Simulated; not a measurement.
What electrons 1.0×10^22 cm⁻³ does to MgO

Consider MgO in the rock salt structure (space group Fm-3m, No. 225; a = 4.214 Å).

It is then changed as follows: 0.187 electrons added to each cell, a density of 1.0×10^22 cm⁻³, with a uniform compensating background at fixed cell and a 300 K Fermi–Dirac width.

Method: PBEsol/PAW, scalar-relativistic without spin-orbit coupling. Γ-centred 31×31×31 mesh, Fermi–Dirac width 0.0259 eV.

- Gap between the host's bands = 4.43 eV (base 4.62 eV)
- Gap character = direct at Γ (base direct at Γ)
- Fermi level relative to the doped band's edge (positive inside the band; to 0.05 eV) = +2.75 eV

Final structure:

```
MgO
1.0
    0.00000     2.10706     2.10706
    2.10706     0.00000     2.10706
    2.10706     2.10706     0.00000
O Mg
1 1
Direct
  0.00000   0.00000   0.00000
  0.50000   0.50000   0.50000
```
Cell charge -0.187094.

Charged cell with a jellium background: band edges are those of the host's band count, and energies are not comparable with the neutral cell. Relaxations keep the symmetry of their start, so a distortion to a lower symmetry or another phase is not found.
